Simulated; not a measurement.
## PbI2, thickness series

Start from PbI$_{2}$ in the CdI2 type structure (space group P-3m1, No. 164; a = 4.5603 Å, c = 7.0557 Å).

Free-standing slabs (3 atom(s) a layer) normal to the stacking axis with 15 Å of vacuum; in-plane cell relaxed.

Method: r2SCAN+rVV10, PAW, 500 eV (no spin-orbit coupling), earlier PAW set.

Candidates:
(a) 2 layers
(b) 1 layer
(c) 4 layers

Base values:

The band gap is 2.59 eV.

Problem. Order them by band gap, highest first.

Solution. (b) 1 layer (2.96 eV), (a) 2 layers (2.82 eV), (c) 4 layers (2.67 eV)

With I and Pb present, leaving out spin-orbit coupling can change the band edges. Semilocal Kohn–Sham gaps tend to fall short of experiment. No phonon test of stability was made.
